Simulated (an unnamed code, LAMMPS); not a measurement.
**Ge well of 8 atomic layers along [001] in random Si0.3Ge0.7, interfaces graded over 8 layers**

Cell 17.02 × 17.02 × 45.72 Å, Si125Ge451, 576 atoms. Prepared with LAMMPS with Tersoff's 1989 multicomponent potential (SiCGe.tersoff): minimisation in this fixed cell, which holds the classical structure under tension (pressure -3.1 GPa).

That structure was relaxed on for 2 steps in the same cell with PBE, support functions at accuracy medium on the grid of 370 eV run with the unnamed code. Basis: localised support functions (accuracy medium) on a full density matrix. k-points: zone centre alone; occupations: Fermi-Dirac, 0.010 eV; spin polarisation not allowed. No spin-orbit coupling.

**Question.** What does DFT change in the classical structure?

**Answer.** The energy falls by 0.5 meV an atom over 2 steps; atoms move by 0.019 Å root mean square, 0.04 Å at most. Force components of about 0.03 eV/Å remain on some atoms, so this is a short partial relaxation, not the full DFT minimum.
```tsv
quantity	classical minimum	after DFT steps
4-fold atoms (%)	100.0	100.0
spread of bond angles (°)	0.8	1.1
```
